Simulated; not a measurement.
System: interstitial H in Al2ZnTe4 (I-4) (charge state +1). The step: a concerted move, in which H travels most; the atom moves 2.50 Å along (-0.20, -0.34, -0.06) of the unit cell; the moving atom starts with neighbours Te at 1.70 Å and ends with Te at 1.70 Å. A PBE band (plane-wave PAW, the Γ point alone, 56 host sites, 32 SCF runs with any check of the saddle's order, static, no finite-size correction) gives a forward barrier of 0.46 eV. The saddle point's order was not checked. The charge state is imposed; whether it is stable for some Fermi level was not computed. Sites that were not tried may lie lower.

Single points at the band's start and saddle point can refine it. Rough cost of one point, in units of the band's mean SCF on the same machine:

```
Level                                             Cost of one point
------------------------------------------------  -----------------
PBE, a 2×2×2 k-point mesh shifted by half a step            about 8
r2SCAN at 500 eV, the Γ point alone                         about 3
```

Task: Which of these move the barrier by more than 0.1 eV, and how far does each move it?

Result: Not one does. PBE, a 2×2×2 k-point mesh shifted by half a step: -0.02 eV; r2SCAN at 500 eV, the Γ point alone: +0.07 eV. Each functional is compared with PBE at the same k-points.

The program is a code for electronic structure.
